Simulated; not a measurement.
A periodic model of molten Si$_{24}$O$_{48}$Cu$_{2}$: The frame is taken from the liquid, at a set temperature of 3500 K (mean kinetic temperature of the stretch 3569 K), run with the CHGNet potential and a short-range wall. O atoms were pushed apart under 1.9 Å during the dynamics, to hinder bonds among them. The volume is set by the preparation, not predicted. It is a model cell: composition and starting density were chosen by hand, and all elements were melted together. The stretch lasted under a few ps.

```xyz
74
Lattice="10.3559 0.0000 0.0000 0.0000 10.3559 0.0000 0.0000 0.0000 10.3559" Properties=species:S:1:pos:R:3 pbc="T T T"
Si     2.4838     7.6357     7.9199
Si     3.3759     7.6192     2.8100
Si     0.8391     9.9422     8.9106
Si     5.5798     6.7916     0.6707
Si     8.0988     3.0065     8.8089
Si     9.3503     2.5942     6.4643
Si     9.8526    10.1845     6.2199
Si     5.1068     2.1029     5.0852
Si     1.1158     4.4429     7.7408
Si     7.7598     4.9828     2.3409
Si     3.8670     5.2398     8.6647
Si     4.9032     7.5338     6.8858
Si     3.1409     0.7813    10.1594
Si     7.9064     7.9630     5.8122
Si    10.0604     8.0839     4.0825
Si     9.0402     6.1340     7.7516
Si     7.4790     4.3592     4.6988
Si     1.3479     2.2211     2.1399
Si     8.9680     3.2384     1.4485
Si     1.9369     6.1361     5.3238
Si     1.2468     9.2337     1.5979
Si     5.5747     9.9124     9.9929
Si     5.3976     1.9926     8.1283
Si     6.4440    10.3435     2.7000
O      8.9251     2.5126    10.3273
O      8.6441     6.5581     6.3246
O      9.0588     3.8013     5.0686
O      4.7549     7.0597     1.8128
O      9.7700     1.2424     5.6377
O      7.1601     6.1126     1.3109
O      4.0110     9.6627    10.1723
O      1.8927     0.8527     8.6727
O     10.3261     9.2916     4.8997
O      2.5409     2.3114     0.6165
O      6.0976     0.9285     4.0541
O      0.4332     6.4511     4.5892
O     10.1075     9.8433     7.8678
O      5.2592     5.7562     9.8767
O      7.7139     5.5332     3.7963
O      8.3041     7.6863     4.1542
O      3.9494     1.7343     8.7656
O      0.1496     8.4401     2.5422
O      3.0342     9.1752     3.8413
O      6.0288     0.1467     8.7350
O      7.9167     4.8446     8.3231
O      4.6490     5.6825     7.1023
O     10.0613     2.1841     2.1123
O      6.4301     3.3965     4.8944
O      0.8660     9.7594     0.0933
O      8.2805     9.4966     6.2655
O      1.6940     0.3844     2.0501
O      0.0332     3.0511     7.6065
O      8.1486     2.0895     7.3776
O      7.7665     3.1968     2.6198
O      2.6921     6.4490     9.0688
O      6.1305     7.9303     6.2376
O      1.9382     4.6967     6.0975
O      9.4596     4.6561     1.2656
O      3.7913     2.1230     4.3088
O      6.5008     2.9319     8.8922
O      8.7809     7.0701     9.1065
O      1.1719     8.4074     8.4367
O      2.3707     7.6855     1.5726
O      3.7935     8.3423     7.7427
O      7.6896     9.2670     2.2999
O      6.3367     8.3372    10.2727
O      3.0166     6.6512     4.2018
O      2.9158     4.1268     8.1169
O      5.1216     1.9712     6.5633
O      0.4042     5.9104     7.9903
O      5.9348     0.6901     0.9861
O      2.1100     7.1536     6.4619
Cu     9.4622     6.3227     0.4338
Cu     3.3566     0.4490     3.6867
```

Level of theory: PBE, scalar-relativistic without spin-orbit coupling (plane waves to 420 eV, PAW). Sampling: the zone centre alone; Fermi-Dirac width 0.1 eV; no spin polarisation.

**Question.** What static pressure (without the ions' kinetic part) does the frame have on this sampling and cutoff?

**Answer.** 0.34 GPa

**Question.** What forces act on the atoms?

**Answer.** 
| atom | Fx | Fy | Fz |
|---|---|---|---|
| Si1 | -7.61 | -3.13 | 3.37 |
| Si2 | -0.31 | 1.45 | 3.12 |
| Si3 | 5.03 | 0.14 | -0.23 |
| Si4 | 9.15 | 1.84 | -7.43 |
| Si5 | 0.07 | 2.94 | 0.51 |
| Si6 | 0.05 | 1.43 | -4.43 |
| Si7 | -2.77 | -5.38 | 2.25 |
| Si8 | 3.81 | -0.26 | -7.44 |
| Si9 | 3.88 | -0.20 | -3.92 |
| Si10 | -0.21 | 1.33 | -5.17 |
| Si11 | 1.86 | 5.20 | 0.72 |
| Si12 | -6.26 | -6.08 | 3.63 |
| Si13 | -1.69 | 5.01 | -4.27 |
| Si14 | -0.65 | 1.13 | -2.33 |
| Si15 | -1.83 | -8.04 | -4.08 |
| Si16 | -0.12 | -1.07 | 9.66 |
| Si17 | 7.92 | -2.00 | 4.04 |
| Si18 | 2.73 | -1.64 | -1.26 |
| Si19 | 1.80 | -8.48 | -0.20 |
| Si20 | -2.43 | -1.31 | -3.19 |
| Si21 | 0.43 | -1.85 | 1.01 |
| Si22 | 2.99 | -4.19 | 8.28 |
| Si23 | -0.12 | -4.14 | 3.92 |
| Si24 | 2.46 | -0.10 | -3.23 |
| O25 | -2.47 | 1.01 | -3.75 |
| O26 | -1.78 | 1.67 | -2.06 |
| O27 | -1.42 | -1.39 | 3.24 |
| O28 | -6.70 | 2.04 | 9.43 |
| O29 | 0.83 | 3.63 | -0.64 |
| O30 | -1.10 | -1.49 | 0.69 |
| O31 | -4.21 | 1.67 | 0.86 |
| O32 | -0.61 | -2.54 | 2.29 |
| O33 | 2.57 | 5.00 | 4.84 |
| O34 | -0.20 | -2.66 | 0.73 |
| O35 | 0.21 | -0.35 | -0.19 |
| O36 | -0.36 | 2.78 | -0.61 |
| O37 | -5.48 | 3.63 | -6.38 |
| O38 | -3.00 | -2.34 | -2.70 |
| O39 | -0.47 | 3.59 | -0.93 |
| O40 | 2.12 | 2.10 | 2.88 |
| O41 | 1.33 | 0.16 | 2.07 |
| O42 | -0.39 | 0.22 | -0.29 |
| O43 | 0.97 | -6.24 | -2.17 |
| O44 | 1.98 | 5.13 | -7.45 |
| O45 | 3.11 | -2.75 | -0.96 |
| O46 | 0.35 | 3.55 | 1.46 |
| O47 | -0.34 | 0.47 | -0.31 |
| O48 | -7.63 | -4.94 | 1.43 |
| O49 | -1.29 | -1.44 | 3.39 |
| O50 | -0.20 | -1.27 | -0.04 |
| O51 | 0.33 | 0.33 | 1.01 |
| O52 | 2.61 | 2.79 | 0.78 |
| O53 | -0.27 | 0.27 | 1.38 |
| O54 | -0.57 | 3.33 | -1.83 |
| O55 | 2.12 | -0.91 | -0.75 |
| O56 | 7.99 | 1.97 | -3.81 |
| O57 | -2.08 | -0.65 | 0.28 |
| O58 | -0.51 | 4.97 | 1.93 |
| O59 | -1.52 | 1.40 | -0.52 |
| O60 | -2.74 | -0.76 | 0.34 |
| O61 | 0.70 | -0.18 | -1.47 |
| O62 | 3.51 | -1.22 | 0.36 |
| O63 | -2.19 | 2.96 | -0.86 |
| O64 | 7.25 | 3.64 | -1.35 |
| O65 | -3.83 | 3.41 | 1.79 |
| O66 | -3.15 | -0.77 | 0.59 |
| O67 | 1.74 | -0.59 | -2.33 |
| O68 | -3.21 | -2.20 | 1.21 |
| O69 | 0.92 | -0.43 | 4.63 |
| O70 | -1.54 | -2.98 | -0.59 |
| O71 | -0.21 | -2.05 | 1.90 |
| O72 | 0.61 | 2.33 | 1.18 |
| Cu73 | -0.55 | 0.98 | -1.98 |
| Cu74 | 0.57 | 2.52 | -0.08 |
(forces in eV/Å)
